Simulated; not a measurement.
# Ti2O3, element substitutions

The parent structure is Ti₂O₃ (space group P2_1/m, No. 11; a cell from a computed database, its experimental status unchecked).

```yaml
crystal:
  lattice:
    - [4.99204, 0.00000, 0.00000]
    - [0.00000, 2.92822, 0.00000]
    - [-1.86432, 0.00000, 7.32806]
  atoms:
    - { symbol: Ti, position: [0.16330, 0.25000, 0.65848] }
    - { symbol: Ti, position: [0.83670, 0.75000, 0.34152] }
    - { symbol: Ti, position: [0.23712, 0.25000, 0.01825] }
    - { symbol: Ti, position: [0.76288, 0.75000, 0.98175] }
    - { symbol: O, position: [0.05693, 0.75000, 0.82941] }
    - { symbol: O, position: [0.94307, 0.25000, 0.17059] }
    - { symbol: O, position: [0.21745, 0.75000, 0.50525] }
    - { symbol: O, position: [0.78255, 0.25000, 0.49475] }
    - { symbol: O, position: [0.51596, 0.25000, 0.84481] }
    - { symbol: O, position: [0.48404, 0.75000, 0.15519] }
```

Each row replaces one element on all its sites; cell and atoms are relaxed.

Calculations: plane-wave PAW DFT at the PBEsol level (unnamed code 420 eV), scalar-relativistic without spin-orbit coupling.

| case | band gap | shortest interatomic distance |
|---|---|---|
| base | zero | 1.927 Å |
| Ti → Ca | 2.82 eV | 1.474 Å (O–O) |
| Ti → Zr | zero | 2.089 Å |
| Ti → V | zero | 1.861 Å |

Stability against distortions was not tested. As relaxed here, Ca2O3 and Zr2O3 are hypothetical phases, not in the database extracts checked. For V2O3 in this form, whether it has been made was not checked. Ti → V was started with moments, in a cell much smaller than the relaxed one, and did not keep them; Ti2O3 and Zr2O3 were started without moments. Magnetic states of lower energy are therefore not ruled out. No Hubbard U is applied, and correlation can decide whether such a compound is a metal. All final runs are without spin polarisation. Ca2O3 changed shape markedly on relaxing and left the parent's bonding: some of its oxygen atoms paired into peroxide groups, whose O–O bond is the shortest distance given, while in the other rows it is a metal–oxygen bond. With peroxide groups, calcium can stay Ca²⁺, which fits the open gap. Gaps under 0.05 eV, about the width of the smearing, are given as zero. The zero or small gap of Ti2O3, Zr2O3 and V2O3 can change with the level of theory.
